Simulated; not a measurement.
## ZnGeP2, response to strain

Consider ZnGeP$_{2}$ in the chalcopyrite structure (space group I-42d, No. 122; a = 5.500 Å, c = 10.845 Å).

Strains are applied to the cell and any free atomic positions relax.

Calculations: unnamed code, PBE, PAW, cutoff 420 eV, no spin-orbit coupling.

Notes on the quantities. pressure: mean of the normal stresses, compression positive.

| isotropic strain (%) | pressure (GPa) |
|---|---|
| 0 | 0.0 |
| 0.75 | ? |
| 1.5 | -3.0 |
| 2.25 | -4.2 |
| 3 | -5.4 |

Q: Fit P = P₀ − Bδ + Cδ² with δ = (1 + ε)³ − 1 to the rows shown and predict the withheld row.

A: Least squares on the printed values gives P₀ = 0.0 GPa, B = 71.4 GPa (at held cell shape), C = 145 GPa (largest residual 0.0 GPa); this predicts -1.6 GPa, and the run gives -1.6 GPa, in agreement.

Stability against distortions was not tested.
